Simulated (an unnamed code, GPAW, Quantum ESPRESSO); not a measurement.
# TiCo (Pm-3m, 2 atoms in the cell) computed with different codes at matched settings

Self-consistent single point, at a second geometry (lattice scaled by 0.98). First geometry:

```yaml
crystal:
  lattice:
    - [2.95505, 0.00000, 0.00000]
    - [0.00000, 2.95505, 0.00000]
    - [0.00000, 0.00000, 2.95505]
  atoms:
    - { symbol: Ti, position: [0.00000, 0.00000, 0.00000], spin: 1.0 }
    - { symbol: Co, position: [0.50000, 0.50000, 0.50000], spin: 3.0 }
```
(The spins are starting values, not results.)

Shared settings, as the unnamed code writes them: kpoints.mp_grid.grid = 8 8 8; scf.occupations.method = gaussian; scf.occupations.width = 0.1 eV. Potentials and cutoffs stand in the table.

```csv
code,model,ΔF from the first geometry (meV/atom),pressure (GPa),cutoff
Quantum ESPRESSO,"PBE, SSSP 1.1.2 efficiency (PBE) pseudopotentials",43.5,15.76,50 Ry
unnamed code,"PBE, default PAW files",,16.20,420 eV
GPAW,"PBE, GPAW PAW datasets PBE (gpaw-data 1.0.1)",54.8,17.04,850 eV
```

The unnamed code's free energy is -7626.6084 eV per cell at the first geometry and -7626.5076 eV at this one.

On the unnamed code's run: the starting moments vanished: the run ended non-magnetic, which need not be the lowest state. At the first geometry it kept a moment of 0.92 μB per cell. GPAW's run likewise went from 0.91 μB to none, so for both programs the energy change is between a magnetic and a non-magnetic state. Quantum ESPRESSO's change need not be between the same two states, so the spread in ΔF below can't be put down to the potentials alone. The program warned that a starting moment was not kept.

The spread over the programs that give each value: ΔF from the first geometry within 11.3 meV/atom; pressure within 1.28 GPa.

The unnamed code's pressure is given at a fixed set of plane waves, as the other plane-wave codes print theirs; with its correction for the finite basis it is 16.28 GPa.

The starting cell comes from a database of computed structures (which also holds hypothetical and non-ambient phases and stackings), without a prior relaxation at this level. Its lattice was rescaled by a random factor within 2.5 % of one. For this run, on top of that: lattice scaled by 0.98.

Left out of this page: ABINIT, Elk, FLEUR and SIESTA (failed or unconverged).

Keys are those of the unnamed code.
